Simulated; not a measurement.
Response to strain in BaTiO3

The reference is BaTiO$_{3}$ (space group P4mm, No. 99).

```yaml
crystal:
  lattice:
    - [3.98546, 0.00000, 0.00000]
    - [0.00000, 3.98546, 0.00000]
    - [0.00000, 0.00000, 4.20133]
  atoms:
    - { symbol: Ti, position: [0.50000, 0.50000, 0.45767] }
    - { symbol: Ba, position: [0.00000, 0.00000, 0.94044] }
    - { symbol: O, position: [0.50000, 0.50000, 0.88899] }
    - { symbol: O, position: [0.50000, 0.00000, 0.40945] }
    - { symbol: O, position: [0.00000, 0.50000, 0.40945] }
```

Cartesian axes are those of the cell as printed.

Strains are applied to the cell and any free atomic positions relax; under biaxial strain the out-of-plane vector relaxes too; under stress the whole cell relaxes.

Levels (PAW): PBE (420 eV, scalar-relativistic without spin-orbit coupling); PBEsol (420 eV, spin-orbit coupling left out).

The base cell above is that of PBE; each level relaxes its own structures.

Notes on the quantities. energy relative to the base: free energy F.

```tsv
case	energy relative to the base, PBE	energy relative to the base, PBEsol
biaxial strain −2.04 %, plane normal [001], relaxed out of plane	+7.5 meV/atom	+10 meV/atom
biaxial strain −1.40 %, plane normal [001], relaxed out of plane	+3.6 meV/atom	+4.8 meV/atom
biaxial strain −1.04 %, plane normal [001], relaxed out of plane	+2.0 meV/atom	+2.6 meV/atom
isotropic strain −3.56 %	+69 meV/atom	+79 meV/atom
isotropic strain −2.90 %	+45 meV/atom	+51 meV/atom
tensor shear ε_yz = −2.49 %	+7.0 meV/atom	+9.6 meV/atom
uniaxial stress, 8 GPa compression along z	+19 meV/atom	+11 meV/atom
strain tensor (xx, yy, zz, yz, xz, xy) = (−0.49, −1.67, −1.70, −1.49, −2.47, +1.41) %	+24 meV/atom	+29 meV/atom
```

The two levels differ by at most about 9.9 meV/atom. They put the cases in the same order.

Under 8 GPa along z, PBEsol ends in the non-polar P4/mmm structure, while PBE stays in polar P4mm. The fourfold axis was kept in both, so the polarisation could not turn into the plane, which might lower the energy. Beyond what the load breaks, stability against distortions was not tested. The final runs are not spin-polarised.
